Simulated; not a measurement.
**CdTe (model structure, within 0.1 Å of P6₃/mmc, No. 194, 8 atoms in the cell)**

Calculation: PBEsol (PAW).

Numerical settings: plane-wave cutoff 500 eV, 6×10×6 k mesh (along the axes of the cell as run), Fermi–Dirac smearing 0.05 eV, scalar-relativistic PAW data made under PBE.

Cell (relaxed at this level):

```
CELL_PARAMETERS angstrom
      7.02170     0.00000     0.00000
      0.00000     4.22933     0.00000
      0.00000     0.00000     7.35723
ATOMIC_POSITIONS crystal
  Cd 0.50009 0.25000 0.74992
  Cd 0.00009 0.25000 0.75008
  Cd 0.49991 0.75000 0.25008
  Cd 0.99991 0.75000 0.24992
  Te 0.74994 0.25000 0.08310
  Te 0.24994 0.25000 0.41690
  Te 0.25006 0.75000 0.91690
  Te 0.75006 0.75000 0.58310
```

```yaml
band_gap: none
```

Spin–orbit coupling is not included.

Computed values are for the static lattice.

A model structure was made by putting elements into a prototype or built by hand; it is no filed structure, need not be a known phase, and can be a saddle point held by its symmetry.
